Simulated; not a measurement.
# Effect of tensor shear ε_yz = +0.39 % on Ir

Start from Ir in the fcc (Cu type) structure (space group Fm-3m, No. 225; a = 3.8713 Å; relaxed with 0.1 eV smearing). Axes: x, y, z lie along the cube axes.

One thing is altered: tensor shear ε_yz = +0.39 % (engineering shear γ = 0.0078), atoms relaxed at fixed cell.

Level of theory: PBE, PAW, cutoff 420 eV, without spin-orbit coupling, earlier PAW set. Γ-centred 29×29×29 mesh, Fermi–Dirac width 0.1 eV.

The space group changes from Fm-3m (No. 225) to Immm (No. 71) and the shortest interatomic distance shrinks by 0.0107 Å (2.737 Å → 2.727 Å). The energy goes up by 0.7 meV/atom and the pressure (mean of the normal stresses, compression positive) remains 0.0 GPa. The band gap remains zero and the stress (xx, yy, zz, yz, xz, xy; compression positive) comes out as (0.0, 0.0, 0.0, -2.0, 0.0, 0.0) GPa.

Final structure:

```xyz
1
Lattice="0.0000 1.9432 1.9432 1.9356 0.0075 1.9356 1.9356 1.9356 0.0075" Properties=species:S:1:pos:R:3 pbc="T T T"
Ir     0.0000     0.0000     0.0000
```

The cells carry an imposed strain or load. Stability against distortions was not tested. All final runs are without spin polarisation.
